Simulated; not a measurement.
# Effect of pressure 10 GPa on SiS2

Take SiS₂ (space group I-42d, No. 122; a = 5.652 Å, c = 8.719 Å) as the base.

It is then changed as follows: a hydrostatic pressure of 10 GPa.

The values are results of PBE, PAW, 420 eV (no spin-orbit coupling), earlier PAW set, not measurements. Settings: 8×8×8 k-points, 0.05 eV Fermi–Dirac smearing.

| quantity | base | changed | shift |
|---|---|---|---|
| volume per atom | 23.21 Å³ | 18.08 Å³ | -5.13 Å³ |
| density | 2.20 g/cm³ | 2.82 g/cm³ | +0.62 g/cm³ |
| lattice parameter a | 5.652 Å | 4.900 Å | -0.752 Å |
| c/a ratio | 1.543 | 1.844 | +0.301 |
| enthalpy H = E + PV relative to the base's energy | – | +1.26 eV/atom | – |
| band gap | 3.27 eV | 2.06 eV | -1.21 eV |
| width of the top valence band | 0.58 eV | 0.64 eV | +0.06 eV |
| electron mass | – | 0.47 mₑ along c, 0.34 mₑ across (at Γ) | – |
| hole mass | – | 0.31 mₑ along c, 0.72 mₑ across (at Γ) | – |
| valence-band top at Γ (three highest levels, from the VBM) | – | 0.00, -0.20, -0.20 eV | – |

Final structure:

```
SiS2
1.0
   -2.45000     2.45000     4.51819
    2.45000    -2.45000     4.51819
    2.45000     2.45000    -4.51819
Si S
2 4
Direct
  0.75000   0.25000   0.50000
  0.00000   0.00000   0.00000
  0.14089   0.12500   0.51589
  0.87500   0.39089   0.01589
  0.60911   0.62500   0.48411
  0.37500   0.85911   0.98411
```

Load acts through the strain it causes; cell and atoms are relaxed under it. Masses are band curvatures over ±0.01 Å⁻¹ around the edge. Stability against distortions was not tested. No other phases were tried under pressure.
